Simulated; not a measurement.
## Several settings converged on MnS (R3m, 2 atoms in the cell)

```yaml
crystal:
  lattice:
    - [0.00000, 2.48088, 2.48088]
    - [2.48088, 0.00000, 2.48088]
    - [2.48088, 2.48088, 0.00000]
  atoms:
    - { symbol: Mn, position: [0.00582, 0.00582, 0.00582], spin: 4.0 }
    - { symbol: S, position: [0.25000, 0.25000, 0.25000] }
```
(The spins are starting values, not results.)

Base method: PBEsol, default PAW files made with PBE (plane waves).

Base settings: basis.ecutwfc = 420 eV; kpoints.mp_grid.grid = 11 11 11; hamiltonian.xc = pbesol; hamiltonian.pseudopotentials = {kind: paw} (the program's default PAW files); magnetization.spin_polarized = true; scf.occupations.method = gaussian; scf.occupations.width = 0.1 eV.

The count of work is k-points × plane waves × bands × iterations; it is no time. 

**Shifted k-point meshes**

In this ladder: kpoints.mp_grid.shift = 0.5 0.5 0.5.

Only quantities that move along the ladder and can be compared are tabulated.

The magnetic state is not the same in all runs (site moments differ, or a search went on to a lower state), so steps between rows are not convergence errors alone.

```tsv
kpoints.mp_grid.grid	free energy less the last step's (meV/atom)	pressure (GPa)	largest difference of a force vector from the last step's (eV/Å)	net moment (μB/atom)
2 2 2	51.12	-3.04	1.840	0.250
4 4 4	11.62	-3.72	0.519	0.185
6 6 6	3.28	-3.99	0.105	0.117
8 8 8	0.77	-3.99	0.023	0.144
10 10 10	-0.20	-3.98	0.009	0.155
27 27 27	0.00	-4.02	0.000	0.140
```

Coarsest kpoints.mp_grid.grid that holds the net moment within 0.05 μB/atom of the last step, with all finer ones: 4 4 4; the step before is off by 0.11 μB/atom.

Coarsest kpoints.mp_grid.grid that holds the pressure within 0.1 GPa of the last step, with all finer ones: 6 6 6; the step before is off by 0.30 GPa.

**The k-point mesh at a smearing width of 0.3 eV**

In this ladder: scf.occupations.width = 0.3 eV.

Only quantities that move along the ladder and can be compared are tabulated.

At this width the smearing has changed the magnetic state: the net moment ends at 0.00 against 0.15 μB/atom in the base run.

```tsv
kpoints.mp_grid.grid	free energy less the last step's (meV/atom)	pressure (GPa)	largest difference of a force vector from the last step's (eV/Å)	net moment (μB/atom)	count of work / last
4 4 4	-8.27	-3.52	0.064	0.150	0.0066
6 6 6	-5.83	-3.96	0.031	0.000	0.017
9 9 9	1.00	-3.83	0.022	0.000	0.049
13 13 13	-0.04	-3.87	0.001	0.000	0.13
27 27 27	0.00	-3.88	0.000	0.000	1.0
```

Coarsest kpoints.mp_grid.grid that holds the net moment within 0.05 μB/atom of the last step, with all finer ones: 6 6 6, at 0.017 of the last step's count of work; the step before is off by 0.15 μB/atom.

Coarsest kpoints.mp_grid.grid that holds the pressure within 0.2 GPa of the last step, with all finer ones: 6 6 6, at 0.017 of the last step's count of work; the step before is off by 0.35 GPa.

Coarsest kpoints.mp_grid.grid that holds the forces within 0.01 eV/Å of the last step, with all finer ones: 13 13 13, at 0.13 of the last step's count of work; the step before is off by 0.022 eV/Å.

On the base run: the starting cell comes from a database of computed structures (which also holds hypothetical and non-ambient phases and stackings), without a prior relaxation at this level. Its lattice was rescaled by up to half a per cent. One atom was moved a little off its site on purpose. The moments shrank to a small part of their start, a low-spin state that need not be the lowest. Real MnS is a high-spin antiferromagnetic semiconductor, while this zinc-blende-like cell with one Mn atom can't hold antiferromagnetic order and came out as a weakly ferromagnetic metal. The program warned that a starting moment was not kept. In the base run, with a pressure of about -4 GPa the cell is away from its equilibrium volume at this level. The program's pressure includes its estimate of the finite-basis (Pulay) stress.

Keys are those of the program.
